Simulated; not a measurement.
Given:

```yaml
crystal:
  lattice:
    - [-0.08377, 2.72351, 2.72351]
    - [2.72351, -0.08377, 2.72351]
    - [2.72351, 2.72351, -0.08377]
  atoms:
    - { symbol: Ga, position: [0.99800, 0.99800, 0.99800] }
    - { symbol: P, position: [0.25200, 0.25200, 0.25200] }
```

Method: r2SCAN with spin-orbit coupling, rigid bands (plane waves, PAW). Condition of this run: biaxial stress in (111) of -5.6 GPa (compression positive) (the target of the relaxation). Cell: cell and atoms relaxed with PBEsol, then loaded as said.

### Question
What conductivity effective mass do dilute holes have at 300 K, with σ averaged over directions?

### Answer
0.31 mₑ. The stress makes holes much lighter along [111] than in the (111) plane.

### Question
Predict the electron conductivity mass (n e² τ/σ) at 300 K, with σ averaged over directions.

### Answer
0.199 mₑ. Electrons are much heavier along [111] than in the (111) plane.

### Question
And the band gap?

### Answer
1.25 eV at this level; semilocal functionals usually fall short of the measured gap.

Rigid bands, one relaxation time for all states, no polarons. Geometry: cell and atoms relaxed with PBEsol.
